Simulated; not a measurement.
Consider a 32-atom cell of (Ga,In)As started in the zinc blende structure, site fractions Ga 0.250, In 0.750, short-range order -0.06 among the nearest mixed sites (0 is random, a negative value favours unlike neighbours), space group Cm at the end. Its start:…

```
CELL_PARAMETERS angstrom
     -6.08363     6.08358     6.08363
      6.08362    -6.08362     6.08366
      6.08367     6.08365    -6.08367
ATOMIC_POSITIONS crystal
  In 0.00440 0.24994 0.74899
  In 0.00190 0.50291 0.50733
  In 0.00103 0.75546 0.25121
  Ga 0.25314 0.00000 0.75428
  In 0.00267 0.00000 0.00096
  In 0.24557 0.24454 0.49576
  In 0.25069 0.49652 0.24540
  In 0.49624 0.75484 0.75579
  Ga 0.25691 0.75753 0.00251
  In 0.49548 0.00000 0.48906
  Ga 0.49938 0.24247 0.24498
  In 0.75417 0.50348 0.74888
  In 0.49899 0.49709 0.00442
  In 0.75446 0.75006 0.49906
  Ga 0.74317 0.00000 0.24952
  In 0.74141 0.24517 0.00096
  As 0.25060 0.51549 0.99860
  As 0.24850 0.76284 0.76323
  As 0.25118 0.00000 0.51557
  As 0.48567 0.23716 0.00040
  As 0.26431 0.24849 0.24971
  As 0.49902 0.49998 0.75091
  As 0.50131 0.75198 0.50182
  As 0.75256 0.00000 0.01432
  As 0.49972 0.00000 0.23647
  As 0.74933 0.24802 0.74984
  As 0.73511 0.48451 0.48311
  As 0.01582 0.75151 0.00122
  As 0.74899 0.76342 0.24867
  As 0.01363 0.00000 0.75082
  As 0.98558 0.23658 0.48526
  As 0.99904 0.50002 0.25093
```

The mixing enthalpy is taken against the end members in the zinc blende type, relaxed in the same cell and mesh.

The numbers are results of PBE (plane waves to 420 eV, PAW), not measurements. Spin–orbit coupling is left out; PBE gaps are too small against experiment. Its k-point mesh 3×3×3, Fermi–Dirac width 0.01 eV.

```csv
end member,weight,volume per atom (Å³),PBE gap (eV)
GaAs,0.250,23.70,0.16
InAs,0.750,29.65,0.00
```

Predict the alloy's volume, bond lengths, mixing enthalpy and gap.

volume per atom: 28.05 Å³
As–In bonds (within 1.22 times the sum of covalent radii): 2.671 Å on average, from 2.650 to 2.703 (48)
As–Ga bonds (within 1.22 times the sum of covalent radii): 2.521 Å on average, from 2.504 to 2.552 (16)
mixing enthalpy per site of the mixed sublattice: 21 meV
departure of the mean lattice parameter from Vegard's line: under 0.15 %, inside the noise of the relaxations
PBE gap over the mesh and listed points off it: closed or nearly so
